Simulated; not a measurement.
Step 1 of the relaxation of Ti interstitial in monoclinic HfO2, charge 0: positions (Å) and forces (eV/Å). These are PBE, PAW (plane waves to 420 eV) values and carry that method's errors. 2×2×2 shifted k-points, no spin polarisation. The relaxation began from the geometry relaxed at the charge before, with small random moves. Other starts of this defect can end lower.

```
97
Lattice="10.3230 0.0000 0.0034 0.0000 10.4240 0.0000 -1.8001 0.0000 10.5525" Properties=species:S:1:pos:R:3:forces:R:3 pbc="T T T"
Hf     1.3109     0.1292     1.0970   -0.1782    1.4052   -0.5367
Hf     0.7674     2.3880     3.7585    0.4908    0.0738   -0.8213
Hf     3.4372     2.7860     1.5251   -0.1995    0.0103   -0.0514
Hf     3.0348     5.0013     4.1793   -0.0454   -0.2714   -0.4183
O     -0.3974     0.8793     4.4403   -0.1704   -0.3324    0.2197
O      0.0313     1.7005     1.8164   -0.8508    0.2081    0.4834
O      1.4493     3.8759     5.1424    0.0093    0.1012    0.0907
O      1.8464     3.9256     2.4933    0.1815    0.2445    0.2104
O      2.3511     1.2288     2.7208    0.4424    0.1771    0.3267
O      2.8841     1.3096     0.0588    0.8703   -0.5307   -0.1976
O      4.1854     3.4636     3.4571   -0.1374    0.1027    0.1483
O      4.6287     4.3232     0.8350   -0.0552    0.3673   -0.3175
Hf     0.3726     0.1962     6.3285    0.0489    0.0976    0.1917
Hf     0.0880     2.3269     8.8524   -0.3685    0.8331    0.2546
Hf     2.6385     2.8267     6.7777   -0.1083    0.0641    0.1894
Hf     2.1434     4.9972     9.4607   -0.2107   -0.6687    0.1612
O     -1.2601     0.8685     9.6854   -0.1721   -1.4148   -0.4455
O     -0.8070     1.7184     7.0556    0.0008   -0.2502   -0.2351
O      0.4377     3.8076    10.4250   -0.0112    0.5443    0.0952
O      1.0503     3.9429     7.7726    0.0404    0.1384   -0.2667
O      1.6102     1.1957     7.9499    0.2062   -0.2279   -0.2095
O      1.9454     1.3593     5.3477   -0.0389   -0.1277    0.1136
O      3.3230     3.4642     8.7305    0.0170    0.1470   -0.0249
O      3.7942     4.3375     6.0762    0.0890    0.1320    0.0238
Hf     1.2731     5.4764     1.0763   -0.2354   -0.7220    0.3954
Hf     0.7882     7.6000     3.7374    0.0946   -0.1454   -0.2602
Hf     3.5037     8.0355     1.5397   -0.1188    0.0725    0.0515
Hf     3.0363    10.2017     4.1779   -0.0389    0.0932   -0.3249
O     -0.4033     6.1060     4.4784   -0.0741   -0.0181    0.0099
O      0.0477     6.9446     1.8353    0.0068    0.1222    0.0091
O      1.4517     9.0812     5.1520   -0.0671    0.0556   -0.0277
O      1.9098     9.1448     2.5179    0.1458   -0.4118    0.3547
O      2.3864     6.4819     2.7502    0.0461   -0.0395    0.0716
O      2.8374     6.5591     0.1112    0.1415    0.1819   -0.1252
O      4.2356     8.7032     3.4442    0.0224    0.0493    0.0725
O      4.7003     9.5450     0.8182   -0.0408   -0.0929   -0.0327
Hf     0.3495     5.4431     6.3661    0.0666   -0.3167    0.2116
Hf    -0.1079     7.5897     9.0033    0.1029   -0.0971    0.0821
Hf     2.5903     8.0398     6.8141   -0.0922   -0.0709    0.0683
Hf     2.1652    10.1944     9.4383   -0.1120    0.2642    0.2869
O     -1.3085     6.0694     9.7320    0.2135    0.4190   -0.0772
O     -0.8557     6.9290     7.1076    0.0450    0.0634   -0.0090
O      0.5683     9.0854    10.4361    0.1087   -0.4292   -0.1804
O      0.9952     9.1433     7.7931   -0.0615   -0.0778   -0.0699
O      1.4846     6.4637     8.0376   -0.0742    0.1422   -0.0936
O      1.9372     6.5615     5.3935    0.0286   -0.0039   -0.0008
O      3.3363     8.6856     8.7195    0.0168   -0.0180   -0.0253
O      3.7712     9.5497     6.0877    0.0596   -0.0258    0.0754
Hf     6.4026     0.2240     1.0943    0.2679    0.4203    0.0062
Hf     5.9088     2.3896     3.7803    0.0145    0.0812   -0.3540
Hf     8.4815     2.8778     1.7008    0.3124   -0.6919   -0.4752
Hf     8.1735     5.0198     4.2226   -0.0709   -0.0692    0.0221
O      4.7546     0.8772     4.4751   -0.1025   -0.1486    0.1190
O      5.2177     1.7442     1.8215   -0.0425   -0.0942    0.1130
O      6.5965     3.8630     5.2074    0.0331    0.0673   -0.0054
O      6.9392     4.0259     2.6102    0.0463    0.1094    0.0868
O      7.4959     1.2681     2.7942    0.0614    0.0198    0.0159
O      8.1121     1.3707     0.0805    0.1145   -0.2208    0.4428
O      9.3457     3.4713     3.5287   -0.1254    0.2878   -0.0224
O      9.8353     4.3730     0.8781   -0.2851    0.2296   -0.0651
Hf     5.5116     0.2186     6.3874    0.0957    0.1301    0.0586
Hf     5.0809     2.4110     9.0309    0.5045    0.0626    0.2300
Hf     7.7494     2.8141     6.8146    0.1054    0.2329    0.4223
Hf     7.2339     5.0533     9.4452    0.2786   -1.2649    0.9622
O      3.9319     0.8587     9.7426   -0.2026   -0.1074   -0.0906
O      4.3607     1.7504     7.0979   -0.0120   -0.0938   -0.1351
O      5.6514     3.8731    10.5006   -0.7408    0.7772    0.2429
O      6.1760     3.9516     7.8392   -0.4183    0.1120   -0.3342
O      6.6761     1.2667     8.0477    0.0133   -0.1211   -0.2798
O      7.0937     1.3438     5.4155   -0.0217   -0.1670   -0.0586
O      8.5179     3.4973     8.7165    0.7959   -0.1358   -0.2779
O      8.9407     4.3358     6.1224    0.0828    0.1906   -0.1901
Hf     6.3842     5.4494     1.1130    0.1088   -0.4723   -0.0992
Hf     5.9611     7.6064     3.7386    0.0160    0.0068    0.0481
Hf     8.6494     8.0539     1.5485    0.0145    0.0017   -0.1210
Hf     8.1987    10.1970     4.1917   -0.2843    0.1768   -0.2887
O      4.7716     6.0973     4.4655   -0.0221   -0.0144    0.1118
O      5.2085     6.9516     1.8422    0.0150   -0.0267   -0.0657
O      6.6080     9.0852     5.1637    0.0099   -0.0334    0.0630
O      7.0674     9.1804     2.5256   -0.0138   -0.1505    0.0191
O      7.5536     6.5068     2.7663    0.0333   -0.0060    0.0139
O      7.9794     6.5653     0.1193   -0.1117    0.1305   -0.0048
O      9.3958     8.7127     3.4430    0.0948   -0.0154    0.1025
O      9.8700     9.5477     0.8031   -0.2877   -0.3059   -0.0379
Hf     5.5118     5.4404     6.3911    0.1069   -0.1578   -0.0880
Hf     5.0464     7.5986     9.0095    0.1366    0.1292    0.2668
Hf     7.7625     8.0466     6.8227   -0.2138   -0.0783   -0.0523
Hf     7.2869    10.1687     9.4468   -0.1226    0.5658    0.2479
O      3.8405     6.1002     9.7464    0.0466   -0.0018   -0.0068
O      4.3078     6.9330     7.1162   -0.0784   -0.0149   -0.1028
O      5.7152     9.0860    10.4442   -0.0752   -0.2467   -0.0413
O      6.1558     9.1536     7.8055   -0.0038    0.0170   -0.0967
O      6.6331     6.4929     8.0335   -0.0936    0.1574   -0.2523
O      7.0949     6.5522     5.4063    0.0582    0.0672    0.0665
O      8.4930     8.6879     8.7230    0.1512   -0.1514   -0.1067
O      8.9510     9.5369     6.0763    0.0693   -0.0367    0.0485
Ti     0.0162     2.5776    -0.0205   -0.2926    1.0362    0.4964
```

The cell's energy here lies 0.59 eV above the relaxed end, reached after 7 steps.
